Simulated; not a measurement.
W: biaxial strain +2.00 %, plane normal [001], relaxed out of plane

Start from W in the bcc (W type) structure (space group Im-3m, No. 229; a = 3.1838 Å; relaxed with 0.1 eV smearing). Axes: x, y, z lie along the cube axes.

Perturbation: biaxial strain +2.00 %, plane normal [001], relaxed out of plane (Cartesian); in-plane vectors clamped, the third vector and the atoms free.

Computed with an electronic-structure code, PBE, PAW, cutoff 420 eV, without spin-orbit coupling. k-mesh 29×29×29 (Γ-centred); smearing 0.1 eV (Fermi–Dirac).

The volume per atom grows by 0.40 Å³ (16.14 Å³ → 16.54 Å³) and the shortest interatomic distance increases by 0.024 Å, from 2.757 Å to 2.781 Å. The energy goes up by 21 meV/atom and the pressure (mean of the normal stresses, compression positive) goes from zero to -6.9 GPa. The band gap remains zero and the out-of-plane strain is -1.48 %. The ratio −ε⊥/ε∥ amounts to 0.74.

Stability against distortions was not tested. All final runs are without spin polarisation.
